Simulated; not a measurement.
**ZrN, alloy series**

Base system: ZrN in the rock salt structure (space group Fm-3m, No. 225; a = 4.5528 Å).

The other end (x = 1) is YN in the rock salt structure (space group Fm-3m, No. 225): 14.32 Å³/atom, gap 0.07 eV.

Y replaces a fraction x of Zr; each row is one arrangement (x, atoms in the cell, starting space group or random), fully relaxed.

Levels (PAW, earlier PAW set): PBEsol (420 eV, spin-orbit coupling left out); r2SCAN (500 eV, spin-orbit coupling left out); PBEsol+SOC (420 eV, with spin-orbit coupling).

Pressures by level, all at the geometries relaxed with PBEsol:

```csv
case,PBEsol,r2SCAN,PBEsol+SOC
base,0.0 GPa,6.1 GPa,0.0 GPa
"x(Y) = 0.25, 8 atoms, I4/mmm",0.0 GPa,5.7 GPa,0.0 GPa
"x(Y) = 0.25, 8 atoms, C2/m",0.0 GPa,5.7 GPa,0.0 GPa
"x(Y) = 0.5, 8 atoms, C2/m",0.0 GPa,5.2 GPa,0.0 GPa
"x(Y) = 0.75, 8 atoms, Pm-3m",0.0 GPa,4.8 GPa,0.0 GPa
```

Single points use the geometry relaxed with PBEsol. Their cutoffs differ, which shifts pressures a little. The spin-orbit shifts are approximate. Each cell is one ordered arrangement of few atoms, which overstates ordering effects compared with a random alloy. Stability against distortions was not tested. The runs without spin-orbit coupling are not spin-polarised. An odd electron count without spin: YZr3N4, ZrN and Y3ZrN4. The zero or small gap of YN can change with the level of theory.
